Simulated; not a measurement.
Functionals compared on Cl on the 1x1 (001) (indexed on the two-atom tetragonal cell) surface of TiAl (cut with top plane Al), one in a 2x2 cell, started at the site 'bridge Al-Al (span 2.8 Å)', in the program (plane waves, PAW). The structure was relaxed with PBE; the other rows are single points on it, each with its references at the same level. Cutoff 420 eV (500 eV for r2SCAN).

Model: 21-atom slab, 7.9 Å thick at the start under the adsorbate (thin: gaps and levels are the slab's own), 5x5x1 mesh, Fermi-Dirac 0.1 eV, dipole correction, 8 atoms held, the rest relaxed; held to the start's symmetry, so lower structures may exist; no spin, no spin-orbit, no U, no dispersion correction. At the end it is bonded to 2 Al. In PBE it is, or lies within 0.03 eV of, the lowest of the starts that converged. These notes are the PBE run's. Adsorption energies are against ½ Cl2(g). A negative adsorption energy means that the adsorbate is more stable on the surface than in its reference.

```
functional  adsorption energy (eV)  work function of the top face (eV)  change of the work function (eV)  rough cost of the single point
----------  ----------------------  ----------------------------------  --------------------------------  ------------------------------
PBE                          -2.56                                4.32                              0.18                               –
RPBE                         -2.41                                4.23                              0.18    very roughly 70 core-seconds
r2SCAN                       -2.81                                4.33                              0.18          roughly 3 core-minutes
```

The program is an electronic-structure code.
